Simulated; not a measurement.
Rock-salt TaC, treated with r²SCAN (PAW).

Run with plane-wave cutoff 600 eV, 26×26×26 k mesh, Fermi–Dirac smearing 0.091 eV (set by the program), scalar-relativistic PAW data made under PBE.

Computed at the level's own relaxed cell.

Hill averages of the elastic tensor: K = 339.2 GPa, G = 231.6 GPa. Volume 11.104 Å³/atom, mean atomic mass 96.479 u.

Q: Work out the density, the sound velocities of a polycrystal and the elastic Debye temperature, and Pugh's ratio at this level.

A: ρ = 1.66054 × 96.479/11.104 = 14.428 g/cm³. v_l = √[(K + 4G/3)/ρ] = 6.702 km/s and v_t = √(G/ρ) = 4.007 km/s. The mean follows from 3/v_m³ = 1/v_l³ + 2/v_t³: v_m = 4.434 km/s. Θ_D = (ħ/k_B) v_m (6π²/V)^(1/3) = 76.38 K Å s/km × 4.434 × 1.7471 Å⁻¹ = 592 K, counting all atoms of the cell. K/G = 1.46, to be set beside Pugh's rough bound of 1.75 between brittle and ductile metals.
